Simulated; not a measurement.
Functionals compared on F on the 1x1 (111) surface of ceria (cut with top plane O), one in a 2x2 cell, started at the site 'over O at depth 1.6 Å', in the program (plane waves, PAW). The structure was relaxed with PBE; the other rows are single points on it, each with its references at the same level. Cutoff 420 eV (500 eV for r2SCAN). The points keep PBE's geometry, so the relaxation of a polaron is left out. Under HSE06 the spin still settles mostly on one surface O (0.60 μB), with 0.16 μB on F. HSE06 used the same mesh as PBE, 3x3x1.

Host crystal: ceria, with a band gap (PBE, scalar-relativistic without spin-orbit coupling).

Slab: 37 atoms, 7.8 Å thick at the start under the adsorbate (thin: gaps and levels are the slab's own); k 3x3x1, smearing 0.01 eV, dipole-corrected; 16 atoms held, the rest relaxed; held to the start's symmetry, so lower structures may exist; spin-polarised, ending with about 1.0 μB a cell, a value that depends on the mesh; orders that need a larger cell were not tried, no spin-orbit, no U, no dispersion correction. The slab shows no gap over 0.04 eV on its mesh. It is one chosen start, not shown to be the lowest state of the adsorbate. These notes are the PBE run's. r2SCAN: The program's check for a lower electronic state was not made. HSE06: The program's check for a lower electronic state was not made. Adsorption energies are against ½ F2(g). A negative adsorption energy means that the adsorbate is more stable on the surface than in its reference.

```
functional  adsorption energy (eV)
----------  ----------------------
PBE                          -0.44
RPBE                             …
r2SCAN                       -0.53
HSE06                         0.05
```

**Question.** Complete the blanks.

**Answer.** 
- RPBE, adsorption energy (eV): -0.25

The program is a quantum-chemistry and plane-wave code.
